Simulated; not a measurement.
The parent structure is Pt in the fcc (Cu type) structure (space group Fm-3m, No. 225; a = 3.9719 Å; relaxed with 0.1 eV smearing). Axes: x, y, z lie along the cube axes.

Method: DFT with PBE, PAW potentials and a 420 eV plane-wave cutoff, spin-orbit coupling left out, earlier PAW set.

Before the change:

```
Quantity            Value
---------------  --------
Pressure          0.0 GPa
Volume per atom  15.66 Å³
```

The change: compressive biaxial strain of 2.05 % in the plane normal to [001], as in epitaxy on a mismatched substrate; the out-of-plane cell vector and the atoms relax.

Task: Predict the new energy relative to the base, pressure and volume per atom.

Result: The energy grows by 10 meV/atom; the pressure (mean of the normal stresses, compression positive) goes from zero to 3.6 GPa; the volume per atom falls by 0.20 Å³ (15.66 Å³ → 15.46 Å³).

Stability against distortions was not tested. The final runs are not spin-polarised.
